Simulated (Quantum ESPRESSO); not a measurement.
# How far to go with the plane-wave cutoff: GaN (R3m, 2 atoms in the cell)

```
CELL_PARAMETERS angstrom
      0.00000     2.24870     2.24870
      2.24870     0.00000     2.24870
      2.24870     2.24870     0.00000
ATOMIC_POSITIONS crystal
  Ga 0.00642 0.00642 0.00642
  N  0.25000 0.25000 0.25000
```

Method of the run: PBE, PseudoDojo standard norm-conserving (PBE) pseudopotentials (plane waves; Quantum ESPRESSO).

Base settings: ecutwfc = 85 Ry; occupations = smearing; smearing = fd; degauss = 0.00147 Ry; potentials = {Ga: Ga.upf, N: N.upf}; K_POINTS = automatic 5 5 5 0 0 0; conv_thr = 1e-09 Ry; mixing_beta = 0.7.

The second cell is the first with its lattice scaled by 0.98.

The mesh stays at the base's, so the ladder's end is converged at best in this setting alone.

Only quantities that move along the ladder and can be compared are tabulated.

The count of work is k-points × plane waves × bands × iterations; it is no time. 

The starting cell has typed, rounded lattice constants, without a prior relaxation at this level. Its lattice was rescaled by up to half a per cent. One atom was moved a little off its site on purpose. In the base run, with a pressure of about 7 GPa the cell is away from its equilibrium volume at this level.

Steps (ecutwfc): 30 Ry; 34 Ry; 38 Ry; 42 Ry; 47 Ry; 51 Ry; 59 Ry; 68 Ry; 76 Ry; 85 Ry; 94 Ry; 102 Ry; 128 Ry; 149 Ry; 170 Ry; 204 Ry.

Problem. What is the coarsest ecutwfc that holds the forces within 0.01 eV/Å of the last step, with all finer ones?

Solution. 68 Ry, at 0.19 of the last step's count of work; the step before is off by 0.018 eV/Å.

Problem. What is the coarsest ecutwfc that holds the pressure within 0.5 GPa of the last step, with all finer ones?

Solution. 76 Ry, at 0.23 of the last step's count of work; the step before is off by 6.8 GPa.

Problem. What is the coarsest ecutwfc that holds the energy of the compressed cell less the first within 1 meV/atom of the last step, with all finer ones?

Solution. 68 Ry, at 0.19 of the last step's count of work; the step before is off by 8.2 meV/atom.

| ecutwfc | free energy less the last step's (meV/atom) | energy of the compressed cell less the first (meV/atom) | pressure (GPa) | largest difference of a force vector from the last step's (eV/Å) | count of work / last |
|---|---|---|---|---|---|
| 30 Ry | 61461.97 | 23.08 | -1856.67 | 0.032 | 0.052 |
| 34 Ry | 39253.29 | -87.75 | -1506.53 | 0.216 | 0.057 |
| 38 Ry | 23573.25 | -116.96 | -1140.82 | 0.111 | 0.066 |
| 42 Ry | 13263.56 | -305.05 | -800.73 | 0.225 | 0.078 |
| 47 Ry | 5629.61 | 83.39 | -442.09 | 0.049 | 0.083 |
| 51 Ry | 2640.58 | 64.64 | -248.30 | 0.021 | 0.11 |
| 59 Ry | 443.44 | 63.40 | -54.20 | 0.018 | 0.16 |
| 68 Ry | 34.74 | 55.15 | -0.17 | 0.002 | 0.19 |
| 76 Ry | 3.18 | 55.52 | 6.19 | 0.001 | 0.23 |
| 85 Ry | 1.60 | 55.37 | 6.68 | 0.000 | 0.27 |
| 94 Ry | 1.49 | 55.38 | 6.68 | 0.000 | 0.31 |
| 102 Ry | 1.33 | 55.36 | 6.66 | 0.001 | 0.35 |
| 128 Ry | 0.46 | 55.22 | 6.62 | 0.000 | 0.49 |
| 149 Ry | 0.16 | 55.19 | 6.64 | 0.000 | 0.62 |
| 170 Ry | 0.10 | 55.18 | 6.64 | 0.000 | 0.76 |
| 204 Ry | 0.00 | 55.18 | 6.64 | 0.000 | 1.0 |

The energy difference between the two cells stays within 1 meV/atom of the last step's from 68 Ry on, the total only from 128 Ry on: much of the error is common to both cells and cancels.

At the lowest cutoff the pressure lies 1860 GPa under the last step's, the usual sign of Pulay stress in an incomplete plane-wave basis.
